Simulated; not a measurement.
In2O3, pressure series

Take In2O3 in the corundum structure (space group R-3c, No. 167; a = 5.513 Å, c = 14.535 Å (hexagonal axes)) as the base.

Cell and atoms are relaxed at each pressure.

Method: Kohn–Sham DFT with the PBEsol functional, run with PAW and 420 eV plane waves, no SOC.

```csv
pressure (GPa),volume per atom (Å³/atom)
-2,12.912
-1,?
0,12.751
0.3,12.729
5,12.387
7.5,12.222
```

Task: Fit the third-order Birch–Murnaghan form P(V) = (3B₀/2)[(V₀/V)^(7/3) − (V₀/V)^(5/3)]·[1 + (3/4)(B₀′ − 4)((V₀/V)^(2/3) − 1)] (squares taken in P) to the rows shown and predict the withheld row.

Result: Least squares on the printed values gives V₀ = 12.752 Å³/atom, B₀ = 164 GPa, B₀′ = 3.7; this predicts 12.831 Å³/atom, and the run gives 12.830 Å³/atom, in agreement.

Load acts through the strain it causes; cell and atoms are relaxed under it. No phonon test of stability was made. No other phases were tried under pressure.
